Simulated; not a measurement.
Consider this model of amorphous Ge-Sb-Te (Ge₃₀Sb₁₅Te₃₃). The frame is taken from the quench, at a set temperature of 300 K (mean kinetic temperature of the stretch 300 K), run with the CHGNet potential and a short-range wall. The volume is set by the preparation, not predicted. It is a model cell: composition and starting density were chosen by hand, and all elements were melted together. The stretch lasted under a few ps.

```yaml
crystal:
  lattice:
    - [13.11065, 0.00000, 0.00000]
    - [0.00000, 13.11065, 0.00000]
    - [0.00000, 0.00000, 13.11065]
  atoms:
    - { symbol: Ge, position: [0.83352, 0.85701, 0.74794] }
    - { symbol: Ge, position: [0.33594, 0.04041, 0.37740] }
    - { symbol: Ge, position: [0.10089, 0.16523, 0.48165] }
    - { symbol: Ge, position: [0.52395, 0.20433, 0.98668] }
    - { symbol: Ge, position: [0.83237, 0.47191, 0.91197] }
    - { symbol: Ge, position: [0.41591, 0.86971, 0.46800] }
    - { symbol: Ge, position: [0.21458, 0.24955, 0.94449] }
    - { symbol: Ge, position: [0.73823, 0.25545, 0.76678] }
    - { symbol: Ge, position: [0.84537, 0.56360, 0.55537] }
    - { symbol: Ge, position: [0.25386, 0.59880, 0.44553] }
    - { symbol: Ge, position: [0.45567, 0.67842, 0.66016] }
    - { symbol: Ge, position: [0.50336, 0.54570, 0.18955] }
    - { symbol: Ge, position: [0.60456, 0.04030, 0.55870] }
    - { symbol: Ge, position: [0.23341, 0.82422, 0.05540] }
    - { symbol: Ge, position: [0.06300, 0.48344, 0.86599] }
    - { symbol: Ge, position: [0.19833, 0.24612, 0.23113] }
    - { symbol: Ge, position: [0.47091, 0.69303, 0.02639] }
    - { symbol: Ge, position: [0.94643, 0.05146, 0.87497] }
    - { symbol: Ge, position: [0.67261, 0.46298, 0.79930] }
    - { symbol: Ge, position: [0.62115, 0.34053, 0.19236] }
    - { symbol: Ge, position: [0.15228, 0.00435, 0.36580] }
    - { symbol: Ge, position: [0.01340, 0.24230, 0.62877] }
    - { symbol: Ge, position: [0.46367, 0.10590, 0.82654] }
    - { symbol: Ge, position: [0.92801, 0.00979, 0.32544] }
    - { symbol: Ge, position: [0.24645, 0.91140, 0.76171] }
    - { symbol: Ge, position: [0.73755, 0.55497, 0.31272] }
    - { symbol: Ge, position: [0.26792, 0.77019, 0.55827] }
    - { symbol: Ge, position: [0.92560, 0.38024, 0.07246] }
    - { symbol: Ge, position: [0.41545, 0.14004, 0.14831] }
    - { symbol: Ge, position: [0.66924, 0.97546, 0.03145] }
    - { symbol: Sb, position: [0.18809, 0.83398, 0.24707] }
    - { symbol: Sb, position: [0.71408, 0.28298, 0.97518] }
    - { symbol: Sb, position: [0.94198, 0.83249, 0.08348] }
    - { symbol: Sb, position: [0.39805, 0.88638, 0.17196] }
    - { symbol: Sb, position: [0.04624, 0.71462, 0.53424] }
    - { symbol: Sb, position: [0.66727, 0.73171, 0.24946] }
    - { symbol: Sb, position: [0.93824, 0.03246, 0.64433] }
    - { symbol: Sb, position: [0.31705, 0.36576, 0.70949] }
    - { symbol: Sb, position: [0.05985, 0.66589, 0.22750] }
    - { symbol: Sb, position: [0.87555, 0.56690, 0.13800] }
    - { symbol: Sb, position: [0.04015, 0.64532, 0.99928] }
    - { symbol: Sb, position: [0.51544, 0.16934, 0.39183] }
    - { symbol: Sb, position: [0.65608, 0.59157, 0.64855] }
    - { symbol: Sb, position: [0.02675, 0.29686, 0.33831] }
    - { symbol: Sb, position: [0.17367, 0.65710, 0.71945] }
    - { symbol: Te, position: [0.55774, 0.22527, 0.67807] }
    - { symbol: Te, position: [0.61269, 0.88460, 0.41151] }
    - { symbol: Te, position: [0.36217, 0.65029, 0.83481] }
    - { symbol: Te, position: [0.69743, 0.76058, 0.02841] }
    - { symbol: Te, position: [0.11925, 0.40613, 0.07948] }
    - { symbol: Te, position: [0.92707, 0.05564, 0.10280] }
    - { symbol: Te, position: [0.62623, 0.38944, 0.39008] }
    - { symbol: Te, position: [0.42607, 0.66450, 0.35406] }
    - { symbol: Te, position: [0.43082, 0.96955, 0.65614] }
    - { symbol: Te, position: [0.18710, 0.09987, 0.07559] }
    - { symbol: Te, position: [0.11323, 0.45355, 0.65536] }
    - { symbol: Te, position: [0.84843, 0.34402, 0.59881] }
    - { symbol: Te, position: [0.89352, 0.65312, 0.81800] }
    - { symbol: Te, position: [0.39381, 0.92310, 0.96216] }
    - { symbol: Te, position: [0.30381, 0.61122, 0.09801] }
    - { symbol: Te, position: [0.29236, 0.21194, 0.53595] }
    - { symbol: Te, position: [0.80979, 0.77866, 0.55542] }
    - { symbol: Te, position: [0.38609, 0.35905, 0.92356] }
    - { symbol: Te, position: [0.59117, 0.05190, 0.22227] }
    - { symbol: Te, position: [0.09269, 0.88182, 0.89777] }
    - { symbol: Te, position: [0.87112, 0.80069, 0.28671] }
    - { symbol: Te, position: [0.71221, 0.02447, 0.83300] }
    - { symbol: Te, position: [0.99074, 0.25634, 0.84519] }
    - { symbol: Te, position: [0.41716, 0.49930, 0.56470] }
    - { symbol: Te, position: [0.63083, 0.81025, 0.73312] }
    - { symbol: Te, position: [0.82423, 0.28619, 0.23395] }
    - { symbol: Te, position: [0.25411, 0.12633, 0.76889] }
    - { symbol: Te, position: [0.95860, 0.50921, 0.38188] }
    - { symbol: Te, position: [0.80109, 0.08025, 0.48241] }
    - { symbol: Te, position: [0.40518, 0.34951, 0.18075] }
    - { symbol: Te, position: [0.23266, 0.41525, 0.35816] }
    - { symbol: Te, position: [0.12204, 0.92331, 0.58410] }
    - { symbol: Te, position: [0.60207, 0.51784, 0.98997] }
```

The numbers are results of PBE-D3(BJ), scalar-relativistic without spin-orbit coupling, PAW (unnamed code default set, large-core Te) (plane waves to 420 eV), not measurements. Sampling: one k-point at (1/4, 1/4, 1/4); Fermi-Dirac width 0.05 eV; collinear spin, started from a total moment of 1 μB (the moments died out). One k-point is coarse where levels lie close to the Fermi energy, as here: forces can move by some tenths of an eV/Å on a denser mesh.

Question: What static pressure (without the ions' kinetic part) does the frame have on this sampling and cutoff?

Answer: 0.60 GPa

Question: Give the DFT forces beside those of the CHGNet potential, and the mean absolute difference of the components.

Answer: 
| atom | Fx | Fy | Fz | Fx CHGNet | Fy CHGNet | Fz CHGNet |
|---|---|---|---|---|---|---|
| Ge1 | 0.36 | -0.25 | 0.17 | 0.05 | -0.17 | 0.01 |
| Ge2 | 0.82 | 0.05 | -0.27 | 0.38 | 0.05 | 0.23 |
| Ge3 | 0.24 | -0.14 | -0.27 | 0.13 | 0.05 | -0.22 |
| Ge4 | -0.28 | -0.07 | 0.01 | -0.19 | 0.09 | -0.08 |
| Ge5 | 0.20 | 0.41 | -0.15 | -0.15 | 0.06 | -0.20 |
| Ge6 | -0.10 | -0.02 | -0.37 | -0.21 | 0.14 | -0.27 |
| Ge7 | -1.03 | -0.14 | -0.37 | -0.23 | -0.14 | -0.19 |
| Ge8 | 0.16 | 0.32 | 0.04 | 0.11 | 0.11 | -0.08 |
| Ge9 | 0.15 | 0.03 | 0.38 | 0.07 | 0.12 | 0.14 |
| Ge10 | 0.19 | -0.10 | 0.26 | 0.06 | 0.05 | 0.04 |
| Ge11 | -0.34 | 0.45 | -0.62 | 0.39 | 0.15 | -0.07 |
| Ge12 | -0.11 | 0.27 | 0.25 | -0.21 | 0.24 | 0.08 |
| Ge13 | -0.19 | 0.48 | -0.22 | -0.01 | 0.17 | -0.09 |
| Ge14 | -0.50 | -0.78 | -1.46 | -0.13 | -0.20 | -0.69 |
| Ge15 | -0.36 | -0.40 | -0.23 | -0.02 | -0.11 | -0.17 |
| Ge16 | -0.11 | -0.51 | -0.66 | -0.01 | -0.18 | -0.26 |
| Ge17 | 0.63 | 0.41 | -0.45 | 0.41 | 0.13 | -0.16 |
| Ge18 | 0.06 | 0.01 | 0.20 | 0.02 | 0.13 | 0.07 |
| Ge19 | 0.00 | -0.74 | 0.20 | 0.01 | -0.28 | 0.21 |
| Ge20 | -0.18 | 0.20 | -0.30 | 0.21 | 0.02 | -0.15 |
| Ge21 | -1.20 | -0.14 | -0.03 | -0.42 | 0.03 | -0.03 |
| Ge22 | 0.10 | -0.08 | 1.17 | 0.09 | -0.16 | 0.45 |
| Ge23 | 0.11 | -0.13 | -0.46 | -0.02 | 0.16 | 0.21 |
| Ge24 | 0.27 | 0.08 | -0.20 | 0.17 | 0.04 | -0.24 |
| Ge25 | 0.36 | -0.17 | 0.21 | -0.05 | 0.02 | 0.18 |
| Ge26 | 0.59 | -1.04 | 0.46 | 0.27 | -0.35 | 0.08 |
| Ge27 | 0.60 | -0.66 | 0.13 | -0.06 | -0.24 | -0.07 |
| Ge28 | -0.85 | -0.72 | 0.09 | -0.68 | -0.24 | 0.07 |
| Ge29 | -0.34 | -0.38 | -0.20 | -0.19 | -0.11 | -0.28 |
| Ge30 | 0.38 | -0.20 | -0.12 | 0.16 | -0.34 | -0.16 |
| Sb31 | 0.29 | 0.99 | 1.16 | 0.21 | 0.48 | 0.79 |
| Sb32 | -0.12 | -0.33 | 0.33 | -0.15 | 0.03 | 0.04 |
| Sb33 | -0.53 | 0.73 | -0.65 | -0.15 | 0.42 | -0.41 |
| Sb34 | 1.15 | 0.12 | 1.48 | 0.25 | 0.10 | 0.40 |
| Sb35 | -0.51 | 0.15 | -0.18 | 0.03 | -0.01 | 0.17 |
| Sb36 | -1.41 | 0.73 | -0.50 | -0.55 | 0.23 | -0.13 |
| Sb37 | -0.14 | 0.36 | 0.35 | -0.20 | 0.30 | 0.29 |
| Sb38 | -0.09 | -0.01 | -0.42 | -0.05 | -0.12 | -0.10 |
| Sb39 | 0.15 | -1.03 | 0.80 | -0.15 | -0.61 | 0.19 |
| Sb40 | -0.71 | -0.19 | -0.45 | -0.39 | -0.21 | 0.00 |
| Sb41 | 0.21 | 0.19 | -0.52 | -0.02 | 0.11 | -0.22 |
| Sb42 | -0.21 | -0.12 | 0.55 | -0.15 | 0.08 | 0.12 |
| Sb43 | -0.38 | 0.57 | -0.04 | -0.06 | 0.25 | -0.05 |
| Sb44 | -0.30 | 0.06 | -0.07 | -0.06 | -0.04 | 0.08 |
| Sb45 | -0.38 | 0.60 | 0.11 | -0.19 | 0.03 | -0.07 |
| Te46 | -0.53 | 0.29 | -0.17 | -0.05 | 0.14 | -0.06 |
| Te47 | -0.05 | -0.27 | 0.43 | -0.11 | -0.19 | 0.09 |
| Te48 | 0.36 | -0.26 | 0.48 | -0.14 | -0.05 | 0.09 |
| Te49 | 0.34 | 0.41 | -0.24 | -0.12 | 0.55 | 0.03 |
| Te50 | 1.38 | -0.05 | 0.50 | 0.50 | -0.14 | 0.00 |
| Te51 | -0.60 | 0.02 | 0.18 | -0.14 | -0.19 | 0.11 |
| Te52 | -0.17 | 0.05 | 0.40 | -0.09 | -0.11 | 0.19 |
| Te53 | 0.27 | 0.13 | -0.08 | 0.10 | 0.10 | -0.09 |
| Te54 | 0.12 | -0.43 | -0.19 | 0.04 | -0.21 | -0.21 |
| Te55 | -0.04 | -0.16 | 0.39 | 0.23 | 0.06 | 0.35 |
| Te56 | 0.40 | -0.08 | -0.18 | -0.01 | -0.09 | 0.03 |
| Te57 | -0.89 | 0.05 | -0.29 | -0.45 | 0.11 | 0.03 |
| Te58 | 0.22 | -0.13 | -0.08 | 0.16 | -0.21 | 0.15 |
| Te59 | 0.58 | 0.23 | -0.76 | 0.48 | 0.21 | -0.32 |
| Te60 | -0.87 | -0.14 | 0.20 | -0.03 | 0.01 | 0.15 |
| Te61 | 0.14 | -0.27 | -0.63 | 0.13 | -0.11 | -0.24 |
| Te62 | 0.71 | 0.06 | -0.75 | 0.40 | -0.23 | -0.11 |
| Te63 | 0.85 | 0.72 | 0.65 | 0.30 | -0.04 | -0.17 |
| Te64 | 0.67 | 0.38 | 0.27 | 0.28 | 0.11 | -0.01 |
| Te65 | -0.68 | 0.07 | 0.06 | -0.13 | 0.06 | -0.03 |
| Te66 | 0.67 | 0.31 | 1.03 | 0.30 | 0.49 | 0.41 |
| Te67 | -0.25 | 0.36 | 0.13 | 0.16 | 0.12 | 0.23 |
| Te68 | -0.04 | -0.12 | 0.17 | 0.04 | -0.15 | 0.06 |
| Te69 | -0.30 | -0.21 | -0.28 | 0.03 | 0.00 | 0.02 |
| Te70 | -0.06 | -0.24 | 0.28 | -0.27 | -0.55 | 0.02 |
| Te71 | 0.62 | -0.54 | -0.19 | 0.09 | -0.15 | -0.01 |
| Te72 | -0.13 | 0.29 | 0.31 | -0.09 | 0.16 | 0.23 |
| Te73 | 0.11 | 0.17 | 0.08 | -0.14 | 0.11 | 0.02 |
| Te74 | 0.36 | 0.25 | -0.61 | 0.32 | 0.13 | -0.24 |
| Te75 | -0.08 | 0.29 | 0.32 | 0.07 | -0.19 | 0.16 |
| Te76 | 0.02 | 0.35 | 0.18 | -0.18 | -0.02 | 0.05 |
| Te77 | -0.31 | -0.01 | -0.37 | -0.10 | 0.02 | -0.27 |
| Te78 | 0.48 | -0.38 | -0.40 | 0.10 | -0.01 | -0.12 |
(forces in eV/Å)
Mean absolute difference 0.255 eV/Å against an r.m.s. DFT component of 0.46 eV/Å.
